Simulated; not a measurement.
Start of a relaxation of rock-salt HfN (1 1 1) on wurtzite ZnO (1 0 0) (film strained to the substrate, started from cuts of the bulks and a machine-learned relaxation; slabs Zn10O10 and Hf8N8, which can lie off the formulas), prepared with a machine-learned potential:

```xyz
36
Lattice="5.2938 0.0000 0.0051 0.0000 3.2795 0.0385 1.7905 1.9672 26.5338" Properties=species:S:1:pos:R:3 pbc="T T T"
Zn     2.6273     0.8621     1.0837
Zn     5.2680     0.8765     2.8944
O      4.6631     0.9074     1.0105
O      1.9766     0.8759     2.9648
Zn     2.6415     2.5049     3.9291
Zn     5.2658     2.4698     5.8186
O      4.6445     2.5043     3.8713
O      1.9774     2.4827     5.7822
Zn     2.6083     0.8318     6.7645
Zn     5.2098     0.7645     8.6844
O      4.6133     0.8187     6.7034
O      1.9178     0.8299     8.5887
Zn     2.5306     2.4582     9.6340
Zn     5.1109     2.2439    11.5655
O      4.5356     2.3907     9.5879
O      1.7994     2.5777    11.4219
Zn     2.4237     0.9478    12.5089
Zn     5.5694     3.2707    14.2270
O      4.3824     0.5866    12.4939
O      1.2881     4.8963    14.0340
Hf     1.3878     2.9808    17.3996
Hf     4.0950     4.6447    17.3101
Hf     4.8997     2.9598    20.1989
Hf     2.2673     4.5966    20.1906
Hf     3.1660     2.9310    22.8571
Hf     5.8349     4.5701    22.8764
Hf     6.7559     2.9016    25.5617
Hf     4.0972     4.5440    25.3899
N      2.2364     4.6283    16.6305
N      4.8927     3.0200    16.3285
N      5.7453     4.6121    18.9576
N      3.1572     2.9721    18.9133
N      4.0249     4.5835    21.5391
N      6.6879     2.9443    21.5168
N      2.2842     4.5572    24.2039
N      4.9943     2.9172    24.1492
```

Method: PBE (plane waves to 420 eV, PAW). Scalar-relativistic, without spin–orbit coupling; the runs are not spin-polarised. Its k-point mesh 6×10×1, Fermi–Dirac width 0.05 eV.

Held fixed: cell quantities a, b, gamma; free forces relaxed under 0.04 eV/Å.

Problem. What does it relax into, and how much energy is released?

Solution. The energy falls by 0.435 eV, and the end has space group P1.

```xyz
36
Lattice="5.2932 -0.0010 0.0776 -0.0001 3.2794 0.0485 2.1530 2.0474 26.6084" Properties=species:S:1:pos:R:3 pbc="T T T"
Zn     2.6782     0.8981     1.1413
Zn     5.4147     0.8664     3.0728
O      4.8176     0.8945     1.1821
O      2.1420     0.8733     2.9776
Zn     2.7780     2.4981     4.0133
Zn     5.3541     2.4563     5.9639
O      4.7727     2.4919     4.0083
O      2.0658     2.4804     5.8337
Zn     2.6808     0.8266     6.8172
Zn     5.2622     0.7474     8.7951
O      4.6839     0.8023     6.8290
O      1.9686     0.8384     8.6385
Zn     2.5787     2.4630     9.6715
Zn     5.1520     2.2445    11.6803
O      4.5843     2.3692     9.7144
O      1.8447     2.6118    11.4658
Zn     2.4767     0.9791    12.5182
Zn     5.6387     3.2596    14.3071
O      4.4111     0.5743    12.6031
O      1.3227     4.8885    14.0467
Hf     1.7945     3.0977    17.3640
Hf     4.4427     4.7426    17.4060
Hf     5.2289     3.0555    20.2639
Hf     2.5923     4.6952    20.2573
Hf     3.4510     3.0154    22.9317
Hf     6.1232     4.6546    22.9933
Hf     6.9671     2.9728    25.8719
Hf     4.3617     4.6197    25.4448
N      2.6281     4.7476    16.5832
N      5.2583     3.1170    16.4751
N      6.1016     4.7132    19.0477
N      3.4676     3.0736    18.9803
N      4.3495     4.6755    21.6035
N      6.9971     3.0352    21.6085
N      2.5731     4.6362    24.2336
N      5.2537     2.9967    24.2340
```
